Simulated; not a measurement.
Point defect Ti on the Al site + N vacancy (Ti_Al+V_N) in wurtzite AlN

Method: PBE, PAW (plane waves to 420 eV). Cell: 96 sites, 3×2×2 repeats of a cell of 8 atoms; final energies on a 2×2×2 shifted mesh. Sites at the start: the Al site; N 1.90 Å away. Finite-size correction: monopole term and site-potential alignment. Dielectric constants: PBE linear response of the host. Host gap at this level: 4.03 eV. A cell of this size leaves errors of a few tenths of an eV. PBE underestimates the host's gap, which shifts levels and can delocalise carriers. Spin–orbit coupling is left out, and no Hubbard U is applied to the open shells. Each state is the lowest found from its start.

Formation energies E_f are given with the Fermi level at the valence-band maximum. Chemical conditions: Al-rich (Δμ(Al) = 0.00 eV, Δμ(N) = -2.74 eV, Δμ(Ti) = -1.58 eV, bounded by TiAl3 (I4/mmm); only phases computed here count, gases as isolated molecules at 0 K); N-rich (Δμ(Al) = -2.74 eV, Δμ(N) = 0.00 eV, Δμ(Ti) = -3.43 eV, bounded by rock-salt TiN; only phases computed here count, gases as isolated molecules at 0 K). Reference phases: Al: fcc Al, N: N2 molecule in a box, Ti: hcp Ti.

The name describes the start; the neighbours show where the atoms ended.

Charges with a result: +2, +1, 0, −1. Others weren't obtained, and one of them could lie lower, also by skipping a charge.

| charge | moment (μB) | largest move off a lattice site (Å) | neighbours of the last Ti atom of the defect at the end (Å) | image correction with alignment (eV) | E_f, Al-rich (eV) | E_f, N-rich (eV) | above the lowest spin state (eV) |
|---|---|---|---|---|---|---|---|
| +2 | 0.0 | 0.12 | N 1.90, N 1.90, N 1.92 | 0.92 | 0.41 | 2.26 | 0.00 |
| +2 | not spin-polarised | 0.12 | N 1.90, N 1.90, N 1.92 | 0.92 | 0.41 | 2.26 | 0.00 |
| +1 | 1.0 | 0.18 | N 1.94, N 1.94, N 2.06 | 0.25 | 2.05 | 3.90 | 0.00 |
| +1 | 1.0 | 0.18 | N 1.94, N 1.94, N 2.06 | 0.25 | 2.05 | 3.90 | 0.00 |
| 0 | 2.0 | 0.21 | N 2.01, N 2.01, N 2.05 | 0.00 | 4.28 | 6.13 | 0.00 |
| 0 | not spin-polarised | 0.19 | N 1.96, N 1.97, N 2.08 | 0.00 | 4.70 | 6.55 | 0.42 |
| −1 | 1.0 | 0.27 | N 2.03, N 2.04, N 2.11, Al 2.77, Al 2.83, Al 2.83 | 0.17 | 7.54 | 9.39 | 0.00 |
| −1 | 1.0 | 0.27 | N 2.03, N 2.04, N 2.11, Al 2.77, Al 2.83, Al 2.83 | 0.17 | 7.54 | 9.39 | 0.00 |

Starting moments that weren't kept: charge +2 began with 2 μB and ended with 0.0; charge +1 began with 3 μB and ended with 1.0; charge 0 began with 4 μB and ended with 2.0; charge −1 began with 5 μB and ended with 1.0.

Transition levels above the valence-band maximum: ε(+2/+1) = 1.64 eV; ε(+1/0) = 2.23 eV; ε(0/−1) = 3.26 eV. On the lower envelope of the bound states, inside the gap: (+2/+1) at 1.64 eV; (+1/0) at 2.23 eV; (0/−1) at 3.26 eV.

Flagged in the runs: a host whose relaxation on this sampling wasn't shown to rest.

All states together cost around 6 core-hours (rough).
